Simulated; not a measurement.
A geometry from early in the relaxation of the (110) surface of monoclinic HfO2 in its 1x1 cell (cut with top plane 3 O, bottom plane 3 O), outermost plane spacing 0.05 Å in the ideal cut.

Host crystal: monoclinic HfO2, with a band gap (PBE, scalar-relativistic without spin-orbit coupling).

```xyz
48
Lattice="5.3525 0.0000 0.0000 -0.8663 7.2840 0.0000 0.0000 0.0000 29.5000" Properties=species:S:1:pos:R:3 pbc="T T T"
O      4.8384     2.5559     8.1672
O      2.1622     2.5022     8.2196
O      3.6172     6.8831     8.3366
Hf     0.9335     4.2792     8.4408
Hf     0.8765     0.8202     8.6282
O      0.9410     6.2971     8.9087
O      2.6790     4.5414     9.6685
Hf     3.6097     2.7343     9.9490
Hf     2.6865     6.5592    10.1364
O      0.0027     3.9554    10.2406
O      2.3240     1.0523    10.3576
O      5.0003     0.9986    10.4100
O      3.9721     6.1104    11.8081
O      1.2959     6.0567    11.8606
O      3.6172     3.1537    11.9776
Hf     0.9335     0.5498    12.0817
Hf     0.0102     4.3747    12.2691
O      0.9410     2.5677    12.5497
O      2.6790     0.8119    13.3094
Hf     2.7434     6.2888    13.5899
Hf     2.6865     2.8298    13.7774
O      0.0027     0.2259    13.8815
O      1.4578     4.6068    13.9985
O      4.1340     4.5531    14.0510
O      3.9721     2.3810    15.4490
O      1.2959     2.3273    15.5015
O      2.7510     6.7082    15.6185
Hf     0.0672     4.1043    15.7226
Hf     0.0102     0.6453    15.9101
O      0.0747     6.1222    16.1906
O      1.8127     4.3665    16.9503
Hf     2.7434     2.5594    17.2309
Hf     1.8202     6.3843    17.4183
O      4.4889     3.7804    17.5224
O      1.4578     0.8774    17.6394
O      4.1340     0.8237    17.6919
O      3.1059     5.9355    19.0900
O      0.4297     5.8818    19.1424
O      2.7510     2.9788    19.2594
Hf     0.0672     0.3749    19.3636
Hf     4.4964     4.1998    19.5510
O      0.0747     2.3927    19.8315
O      1.8127     0.6370    20.5912
Hf     1.8772     6.1139    20.8718
Hf     1.8202     2.6549    21.0592
O      4.4889     0.0510    21.1634
O      0.5915     4.4319    21.2804
O      3.2677     4.3782    21.3328
```

Set-up: 48 atoms, Hf16O32, 13.2 Å thick at the start; mesh 5x4x1; 0.025 eV smearing; dipole correction on; one frame; start symmetry kept, larger cells not searched; no spin, no spin-orbit, no U.

### Question
Which of the free atoms feel forces over three tenths of the largest in PBE, and what are they?

### Answer


```csv
atom,Fx (eV/Å),Fy,Fz
Hf4,0.03,-3.23,3.28
Hf45,-0.03,3.23,-3.28
Hf5,-2.37,1.27,1.63
Hf44,2.37,-1.27,-1.63
Hf8,0.12,-0.63,-2.20
Hf41,-0.12,0.63,2.20
O1,1.57,1.08,0.32
O48,-1.57,-1.08,-0.32
Hf9,1.27,0.68,-1.27
Hf40,-1.27,-0.68,1.27
O6,-0.29,-0.63,-1.47
O43,0.29,0.63,1.47
O2,-1.41,0.52,0.11
O47,1.41,-0.52,-0.11
```
